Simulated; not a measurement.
Starting structure for F on the 1x1 (100) surface of fcc Cu, one in a 3x3 cell, started at the site 'hollow Cu-Cu-Cu-Cu over Cu at depth 1.8 Å'.

```xyz
37
Lattice="7.7004 0.0000 0.0000 0.0000 7.7004 0.0000 0.0000 0.0000 24.5000" Properties=species:S:1:pos:R:3 pbc="T T T"
Cu     1.2834     1.2834     9.5761
Cu     1.2834     3.8502     9.5761
Cu     1.2834     6.4170     9.5761
Cu     3.8502     1.2834     9.5761
Cu     3.8502     3.8502     9.5761
Cu     3.8502     6.4170     9.5761
Cu     6.4170     1.2834     9.5761
Cu     6.4170     3.8502     9.5761
Cu     6.4170     6.4170     9.5761
Cu     0.0000     0.0000    11.3366
Cu     0.0000     2.5668    11.3366
Cu     0.0000     5.1336    11.3366
Cu     2.5668     0.0000    11.3366
Cu     2.5668     2.5668    11.3366
Cu     2.5668     5.1336    11.3366
Cu     5.1336     0.0000    11.3366
Cu     5.1336     2.5668    11.3366
Cu     5.1336     5.1336    11.3366
Cu     1.2834     1.2834    13.1634
Cu     1.2834     3.8502    13.1634
Cu     1.2834     6.4170    13.1634
Cu     3.8502     1.2834    13.1634
Cu     3.8502     3.8502    13.1634
Cu     3.8502     6.4170    13.1634
Cu     6.4170     1.2834    13.1634
Cu     6.4170     3.8502    13.1634
Cu     6.4170     6.4170    13.1634
Cu     0.0000     0.0000    14.9239
Cu     0.0000     2.5668    14.9239
Cu     0.0000     5.1336    14.9239
Cu     2.5668     0.0000    14.9239
Cu     2.5668     2.5668    14.9239
Cu     2.5668     5.1336    14.9239
Cu     5.1336     0.0000    14.9239
Cu     5.1336     2.5668    14.9239
Cu     5.1336     5.1336    14.9239
F      1.2834     1.2834    15.7039
```

These are PBE (plane waves to 420 eV, PAW) values and carry that method's errors.

Model: 37-atom slab, 5.3 Å thick at the start under the adsorbate (thin: gaps and levels are the slab's own), 4x4x1 mesh, Fermi-Dirac 0.1 eV, dipole correction, 18 atoms held, the rest relaxed; symmetry of the start imposed; no spin, no spin-orbit, no U, no dispersion correction. Held atoms (counted from 1): 1, 2, 3, 4, 5, 6, 7, 8, 9, 10, 11, 12, 13, 14, 15, 16, 17, 18.

**Question.** Which atoms move most when this structure relaxes, how far, and what energy is gained?

**Answer.** the energy falls by 0.84 eV. At the end it is bonded to 4 Cu. In PBE this state lies 0.06 eV over the lowest of the starts that converged ('bridge Cu-Cu (span 2.6 Å)'). Moves over a fifth of the largest (Å, atoms counted from 1):

```tsv
atom	Δx	Δy	Δz
F37	0.00	0.00	0.50
```

Path of the relaxation:

```
step  E − E_final (eV)  largest force component (eV/Å)
----  ----------------  ------------------------------
1                0.842                           3.122
2                0.406                           2.117
3                0.056                           0.716
4                0.003                           0.075
5                0.000                           0.022
```
